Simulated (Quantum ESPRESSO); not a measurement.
## How a calculation on a (001) slab of Ag (cut from a parent of space group no. 225; 4 atoms in the cell) responds to its settings

```
CELL_PARAMETERS angstrom
      2.86710     0.00000     0.00000
     -2.86710     2.86710     0.00000
      0.00000     0.00000    18.15660
ATOMIC_POSITIONS crystal
  Ag 0.00000 0.00000 0.44349
  Ag 0.00000 0.50000 0.33046
  Ag 0.00000 0.00000 0.66954
  Ag 0.00000 0.50000 0.55651
```

Base run A: PBEsol, PSlibrary PAW (PBE) pseudopotentials (Quantum ESPRESSO 7.5), self-consistent single point.

Its settings: ecutwfc = 50 Ry; ecutrho = 300 Ry; occupations = smearing; smearing = mp; degauss = 0.0099958 Ry; input_dft = pbesol; potentials = {Ag: Ag.pbe-n-kjpaw_psl.1.0.0.UPF}; K_POINTS = automatic 9 9 1 0 0 0; tefield = true; dipfield = true; edir = 3; emaxpos = 0.97; eopreg = 0.05; eamp = 0; conv_thr = 1e-11 Ry; mixing_beta = 0.3.

The starting cell comes from a database of computed structures (which also holds hypothetical and non-ambient phases and stackings), without a prior relaxation at this level. The slab is cut from that crystal, and its faces are unrelaxed. Its lattice was rescaled in the plane by a random factor within 2.5 % of one.

| run | change | largest force (eV/Å) |
|---|---|---|
| A | base | 0.155 |
| B | input_dft: pbesol → pw91 [PW91] | 0.206 |
| C | input_dft: pbesol → wc [Wu-Cohen GGA] | 0.128 |
| D | input_dft: pbesol → b86bpbe [B86bPBE] | 0.284 |
| E | input_dft: pbesol → vdw-df [vdW-DF] | 0.576 |
| F | input_dft: pbesol → vdw-df2 [vdW-DF2] | 0.836 |
| G | input_dft: pbesol → vdw-df-cx [vdW-DF-cx] | 0.079 |
| H | input_dft: pbesol → vdw-df-obk8 [optB88-vdW] | 0.191 |
| I | input_dft: pbesol → vdw-df-ob86 [optB86b-vdW] | 0.082 |
| J | input_dft: pbesol → vdw-df2-b86r [rev-vdW-DF2] | 0.081 |

Run D against A: The largest force goes from 0.155 to 0.284 eV/Å.

Run F against A: The largest force goes from 0.155 to 0.836 eV/Å.
